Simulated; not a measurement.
Checking a run of the unnamed code on MnS (Fm-3m, 2 atoms in the cell). The aim is a self-consistent single point with DFT, PBE, plane waves, PAW files.

Input as run:

Unnamed-code input:
```yaml
crystal:
  lattice:
    - [0.000000, 2.539158, 2.539158]
    - [2.539158, 0.000000, 2.539158]
    - [2.539158, 2.539158, 0.000000]
  atoms:
    - { symbol: S, position_ang: [0.000000, 0.000000, 0.000000] }
    - { symbol: Mn, position_ang: [2.539158, 2.539158, 2.539158], spin: 4.0 }
basis:
  ecutwfc: 60
kpoints:
  mp_grid:
    grid: [6, 6, 6]
hamiltonian:
  xc: pbe
  pseudopotentials:
    paw: { folder: ./paw }
    kind: paw
magnetization:
  spin_polarized: true
scf:
  occupations:
    method: fermi_dirac
    width: 0.0073 Ry
output:
  forces: true
  eigenvalues: true
  stress: true
```

Output, abridged:

```
WARN basis.ecutwfc = 60 eV is below the records' recommended cutoff, and the density's cutoff is lower with it unless basis.ecutrho_ratio is high enough to …
WARN dft: RAYON_NUM_THREADS=1 ignored (pool sized by the plan → 1); use --threads N
Pseudopotentials: kind: paw
Pseudopotential: S, paw, valence charge 6
Pseudopotential: Mn, paw, valence charge 15
Crystal: 2 atoms, lattice volume = 32.742 Å³
Basis set: ecut = 60 eV, 27 PW (Γ), exchange–correlation on 20×20×20 points (8 copies of the dense FFT grid, shifted against one another)
Bands: 17, of which v1, the nominal top of the filled ones, is band 11 counted from 1 (10 counted from 0)
Symmetry: 48 space group operations
Space group: Fm-3m (ITA 225), of the structure as read, at distance tolerance 3.2e-5 Å
Magnetic group: BNS 225.116 (UNI 1618), of the structure as read, at distance tolerance 3.2e-5 Å
k-points: 16 of 216
Initial density: superposition of atomic densities (chi_scale 0.1, normalization cell, long waves kept (reshape's long-wave potential 0.00 eV rms))
Starting moments: Σ|m| = 4 μB on 1 of 2 sites
Initial wavefunctions: pseudopotential atomic-orbital guess
Eigensolver: davidson
Functional: x = pbe(κ = 0.804, μ = 0.2195149727645171), c = pbe(β = 0.06672455060314922)
SCF iter   1: F=—  HF=-4518.429988 eV  |F-HF|=—  |Δ(HF+E_count)|=         —  Δρ=8.97e-1 (↑8.97e-1 ↓4.37e-1)  dr2=4.17e2  dr2_m=1.78e1  M=0.382 μB ∫|m|=0.394 μB  β_m=0.30  ethr=3.10e-3  ⟨swp⟩=1.0  Hψ=1098  notcnv=0
Mixer restart at iter 1: flushing history
all-band conjugate gradients solve this SCF's bands
preconditioner: auto → Kerker (q_TF=auto, 2.534 Å⁻¹)
   [... lines left out ...]
SCF iter  13: F=—  HF=-4182.456799 eV  |F-HF|=—  |Δ(HF+E_count)|=   1.15e-9  Δρ=1.22e-7 (↑8.78e-8 ↓1.22e-7)  dr2=1.21e-11  dr2_m=8.96e-13  M=0.000 μB ∫|m|=0.000 μB  β_m=1.00  ethr=6.86e-12  ⟨swp⟩=2.0  Hψ=670  notcnv=0  defer=16
SCF iter  14: F=-4182.456799 eV  HF=-4182.456799 eV  |F-HF|=9.09e-13  |Δ(HF+E_count)|=  4.55e-12  Δρ=3.08e-8 (↑1.62e-8 ↓3.08e-8)  dr2=5.72e-13  dr2_m=6.82e-14  M=0.000 μB ∫|m|=0.000 μB  ethr=1.00e-12  ⟨swp⟩=2.0  Hψ=1423  notcnv=0
SCF 1 converged in 14 iterations: F = -4182.456799 eV  dr2 = 5.72e-13
WARN: the starting moments were not kept: the SCF closed with an absolute magnetisation of 4.2e-7 μB, where they sum to 4 μB in size (1 site) …
   [... lines left out ...]
Absolute magnetization: 0.0000 μB (∫|ρ↑−ρ↓|, with the PAW one-centre terms)
Free energy (F): -4182.456799 eV
Fermi energy:    17.286917 eV
   [... lines left out ...]
  atom   2  Mn     0.00000000     0.00000000     0.00000000
--- Stress (GPa, compression-positive) ---
     -257.248893      -0.000000      -0.000000
       -0.000000    -257.248893       0.000000
       -0.000000       0.000000    -257.248893
  P = ⅓ Tr σ = -257.2489 GPa (-2572.489 kbar)
  The stress holds the Pulay correction. Without it, at fixed plane waves, as pw.x and ABINIT print it: P = -3244.7371 GPa
```

Problem. Is anything amiss in this input, and did it matter?

Solution. The run is not sound. The fault is this: a cutoff meant in Ry typed as a bare number, read as eV. A bare number is read in the key's own unit, and eV, Ry (13.6 eV) and Ha (27.2 eV) lie far apart, so the setting ends up far from the one that was meant. To fix it, convert the value to the unit that the key expects. The run converged in 14 iterations without an error; against the sound input the pressure goes from 0.92 to -257.2 GPa and the size of the net moment goes from 2.24 to 0.00 μB/atom. At a fixed set of plane waves, without the program's Pulay estimate, the pressure is -3244.74 GPa against 0.87 GPa.

An input that runs soundly differs in these lines (not the only fix; some lines may just follow from the change or write a value another way):
```diff
-basis:
-  ecutwfc: 60
```

With that input, and the default PAW files in place of those in `./paw`, the run converged in 9 iterations: free energy E − TS (on the zero of these files) -4801.8725 eV; Fermi level (on the code's own zero) 11.50 eV; pressure 0.92 GPa; size of the cell's spin moment 4.48 μB (DFT, PBE, plane waves, PAW files).

On the sound input: the starting cell was generated: these elements placed on a structure prototype, without a prior relaxation; it need not be a known phase or ordering of this composition. With one magnetic atom in the cell only a parallel order is possible. The unnamed code's pressure includes its estimate of the finite-basis (Pulay) stress.
